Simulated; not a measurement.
This concerns the energy of configuration A over configuration B. The value is E(A) − E(B).

Cell A: a cell of 64 sites of SiC (3C, zinc blende, F-43m) with composition C32H16Si32, with 0 sites empty, 0 held by another element and 16 atoms off the sites; spin state with PBE: run without spin, k-point mesh 3×3×3.
```
CELL_PARAMETERS angstrom
      8.69755     0.00000     0.00000
      0.00000     8.69755     0.00000
      0.00000     0.00000     8.69755
ATOMIC_POSITIONS crystal
  Si 0.12501 0.12520 0.12482
  C  0.00453 0.00100 0.00299
  Si 0.37500 0.37500 0.12500
  C  0.24648 0.24787 0.00263
  Si 0.37500 0.12125 0.37500
  C  0.24514 0.00200 0.24820
  Si 0.12640 0.37500 0.37500
  C  0.00350 0.24903 0.24595
  Si 0.12520 0.12501 0.62482
  C  0.00100 0.00453 0.50299
  Si 0.37500 0.37500 0.62500
  C  0.24787 0.24648 0.50263
  Si 0.37500 0.12640 0.87500
  C  0.24903 0.00350 0.74595
  Si 0.12125 0.37500 0.87500
  C  0.00200 0.24514 0.74820
  Si 0.12520 0.62499 0.12518
  C  0.00200 0.50486 0.00180
  Si 0.37500 0.87500 0.12944
  C  0.24903 0.74650 0.00405
  Si 0.37500 0.62875 0.37500
  C  0.24787 0.50352 0.24737
  Si 0.11884 0.87500 0.37500
  C  0.00100 0.74547 0.24701
  Si 0.12501 0.62480 0.62518
  C  0.00350 0.50097 0.50405
  Si 0.37500 0.87500 0.62056
  C  0.24514 0.74800 0.50180
  Si 0.37500 0.62360 0.87500
  C  0.24648 0.50213 0.74737
  Si 0.13079 0.87500 0.87500
  C  0.00453 0.74900 0.74701
  Si 0.62480 0.12501 0.12518
  C  0.50097 0.00350 0.00405
  Si 0.87500 0.37500 0.12056
  C  0.74800 0.24514 0.00180
  Si 0.87500 0.13079 0.37500
  C  0.74900 0.00453 0.24701
  Si 0.62360 0.37500 0.37500
  C  0.50213 0.24648 0.24737
  Si 0.62499 0.12520 0.62518
  C  0.50486 0.00200 0.50180
  Si 0.87500 0.37500 0.62944
  C  0.74650 0.24903 0.50405
  Si 0.87500 0.11884 0.87500
  C  0.74547 0.00100 0.74701
  Si 0.62875 0.37500 0.87500
  C  0.50352 0.24787 0.74737
  Si 0.62499 0.62480 0.12482
  C  0.50352 0.50213 0.00263
  Si 0.87500 0.87500 0.12500
  C  0.74547 0.74900 0.00299
  Si 0.87500 0.61921 0.37500
  C  0.74650 0.50097 0.24595
  Si 0.63116 0.87500 0.37500
  C  0.50486 0.74800 0.24820
  Si 0.62480 0.62499 0.62482
  C  0.50213 0.50352 0.50263
  Si 0.87500 0.87500 0.62500
  C  0.74900 0.74547 0.50299
  Si 0.87500 0.63116 0.87500
  C  0.74800 0.50486 0.74820
  Si 0.61921 0.87500 0.87500
  C  0.50097 0.74650 0.74595
  H  0.33409 0.37500 0.87500
  H  0.41591 0.37500 0.87500
  H  0.37500 0.33409 0.37500
  H  0.37500 0.41591 0.37500
  H  0.37500 0.87500 0.83405
  H  0.37500 0.87500 0.91595
  H  0.33396 0.87500 0.37500
  H  0.41604 0.87500 0.37500
  H  0.87500 0.33396 0.87500
  H  0.87500 0.41604 0.87500
  H  0.87500 0.37500 0.33405
  H  0.87500 0.37500 0.41595
  H  0.83401 0.87500 0.87500
  H  0.91599 0.87500 0.87500
  H  0.87500 0.83401 0.37500
  H  0.87500 0.91599 0.37500
```

Cell B: a cell of 64 sites of SiC (3C, zinc blende, F-43m) with composition C32H16Si32, with 0 sites empty, 0 held by another element and 16 atoms off the sites; spin state with PBE: run without spin, k-point mesh 3×3×3.
```
CELL_PARAMETERS angstrom
      8.69755     0.00000     0.00000
      0.00000     8.69755     0.00000
      0.00000     0.00000     8.69755
ATOMIC_POSITIONS crystal
  Si 0.12442 0.12803 0.12225
  C  0.00000 0.00000 0.00000
  Si 0.37541 0.37133 0.12188
  C  0.24974 0.24978 0.99995
  Si 0.37148 0.12462 0.37845
  C  0.24838 0.00000 0.25000
  Si 0.12866 0.37219 0.37461
  C  0.00000 0.25056 0.25000
  Si 0.12803 0.12442 0.62225
  C  0.00000 0.00000 0.50000
  Si 0.37133 0.37541 0.62188
  C  0.24978 0.24974 0.49995
  Si 0.37219 0.12866 0.87461
  C  0.25056 0.00000 0.75000
  Si 0.12462 0.37148 0.87845
  C  0.00000 0.24838 0.75000
  Si 0.12866 0.62781 0.12539
  C  0.00000 0.50000 0.00166
  Si 0.37148 0.87538 0.12155
  C  0.24978 0.75026 0.00005
  Si 0.37541 0.62867 0.37812
  C  0.25221 0.50000 0.25000
  Si 0.12442 0.87197 0.37775
  C  0.00000 0.74944 0.25000
  Si 0.12462 0.62852 0.62155
  C  0.00000 0.50000 0.49834
  Si 0.37219 0.87134 0.62539
  C  0.24974 0.75022 0.50005
  Si 0.37133 0.62459 0.87812
  C  0.24772 0.50000 0.75000
  Si 0.12803 0.87558 0.87775
  C  0.00000 0.75162 0.75000
  Si 0.62852 0.12462 0.12155
  C  0.50000 0.00000 0.99834
  Si 0.87134 0.37219 0.12539
  C  0.75022 0.24974 0.00005
  Si 0.87558 0.12803 0.37775
  C  0.75162 0.00000 0.25000
  Si 0.62459 0.37133 0.37812
  C  0.50000 0.24772 0.25000
  Si 0.62781 0.12866 0.62539
  C  0.50000 0.00000 0.50166
  Si 0.87538 0.37148 0.62155
  C  0.75026 0.24978 0.50005
  Si 0.87197 0.12442 0.87775
  C  0.74944 0.00000 0.75000
  Si 0.62867 0.37541 0.87812
  C  0.50000 0.25221 0.75000
  Si 0.62459 0.62867 0.12188
  C  0.50000 0.50000 0.00000
  Si 0.87558 0.87197 0.12225
  C  0.75026 0.75022 0.99995
  Si 0.87134 0.62781 0.37461
  C  0.74779 0.50000 0.25000
  Si 0.62852 0.87538 0.37845
  C  0.50000 0.75228 0.25000
  Si 0.62867 0.62459 0.62188
  C  0.50000 0.50000 0.50000
  Si 0.87197 0.87558 0.62225
  C  0.75022 0.75026 0.49995
  Si 0.87538 0.62852 0.87845
  C  0.75228 0.50000 0.75000
  Si 0.62781 0.87134 0.87461
  C  0.50000 0.74779 0.75000
  H  0.95648 0.00000 0.25000
  H  0.04352 0.00000 0.25000
  H  0.00000 0.95648 0.75000
  H  0.00000 0.04352 0.75000
  H  0.00000 0.50000 0.20637
  H  0.00000 0.50000 0.29363
  H  0.95624 0.50000 0.75000
  H  0.04376 0.50000 0.75000
  H  0.50000 0.95624 0.25000
  H  0.50000 0.04376 0.25000
  H  0.50000 0.00000 0.70637
  H  0.50000 0.00000 0.79363
  H  0.45636 0.50000 0.25000
  H  0.54364 0.50000 0.25000
  H  0.50000 0.45636 0.75000
  H  0.50000 0.54364 0.75000
```

Computed with an electronic-structure code (plane waves, PAW), the program's default PAW set, cutoff 420 eV, 500 eV for r2SCAN. The structures are at rest with PBE+D3(BJ), within the held lattices; other levels are single points on them. HSE06 runs on coarser k-point meshes, mended by the PBE difference between the two meshes. Neutral cells; Fermi-Dirac smearing of at most 0.05 eV in the solids, energies taken to zero width. The lattices are those relaxed with PBE+D3(BJ), so at other levels the solids can be strained, which adds to the spread. Larger cells are relaxed from a start prepared with the learned potential CHGNet, on a coarser mesh till forces fall under 0.03 eV/Å, which some starts already meet. A dispersion term (D3(BJ), or D4 for r2SCAN) was computed beside these levels and is taken off wherever the name lacks it. Static lattices, no vibrational contributions. Cells are local rest points, mostly with their start's symmetry. No correction for cell size. Cell A has symmetry P-42c within 0.02 Å and got no random move, so less symmetric positions, which may lie lower, weren't tried. Cell B has symmetry P-42c within 0.02 Å and got no random move, so less symmetric positions, which may lie lower, weren't tried.

Task: Give the value at the level PBE.

Result: 10.76 eV for A less B, so B lies lower.

Task: List the value at the remaining levels and say how far they part.

Result: 
| Method | value (eV) | less PBE |
|---|---|---|
| PBE+D3(BJ) | 10.80 | 0.04 |
| r2SCAN | 11.83 | 1.07 |
| r2SCAN+D4 | 11.79 | 1.03 |
| HSE06 | 11.21 | 0.45 |

The levels shown span 1.07 eV, from PBE (10.76) to r2SCAN (11.83).

The program is a quantum-chemistry and plane-wave code.
